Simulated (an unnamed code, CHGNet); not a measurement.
CsCl-type FeAl: properties by level of theory

Reference values: lattice constant a 2.910 Å (measured, room temperature, no zero-point or thermal correction; as tabulated in Liu et al. (2023), doi:10.1107/s2414314623010659); formation enthalpy -0.260 eV/atom (measured, 298 K, copied from a table, unchecked, not corrected to a static lattice; as tabulated in Wang et al. (2021), doi:10.1038/s41598-021-94550-5).

```json
[
 {"level (code)": "CHGNet 0.3.0", "equilibrium lattice constant a (Å)": "2.870", "enthalpy of formation (eV/atom)": "-0.434"},
 {"level (code)": "PBE-D4 (unnamed code)", "equilibrium lattice constant a (Å)": "2.843", "enthalpy of formation (eV/atom)": "-0.355"},
 {"level (code)": "HSE06 (unnamed code)", "equilibrium lattice constant a (Å)": "2.839", "enthalpy of formation (eV/atom)": null}
]
```

Differences from the reference values (errors of the level alone only where the reference is corrected to a static lattice):

```csv
level,lattice constant a (%),formation enthalpy (eV/atom)
CHGNet 0.3.0,-1.37,-0.174
PBE-D4,-2.30,-0.095
HSE06,-2.44,
```

Nearest: lattice constant a, not ranked (reference at room or unstated temperature); formation enthalpy, not ranked (one source).

Machine-learned potentials (CHGNet 0.3.0) are trained on DFT data: a solid inside that data is no test of them.

Caveats: exact exchange on metals is sensitive to the k mesh and can open a false gap (HSE06). The unnamed code's density-functional and Hartree–Fock values are scalar-relativistic unless marked +SOC, with PAW data made under PBE.

The crystal itself was run without spin with PBE-D4, HSE06; a magnetic state was not tried in these runs. Their values are those of the spinless crystal, which need not be the level's ground state, so the differences above are not the level's error alone. No formation enthalpy is given for HSE06: hybrids strongly favour moments on iron, so the spinless crystal lies too high in energy to give a meaningful one.

Differences are worked out from the printed values.

The unnamed code is a quantum-chemistry and plane-wave program.
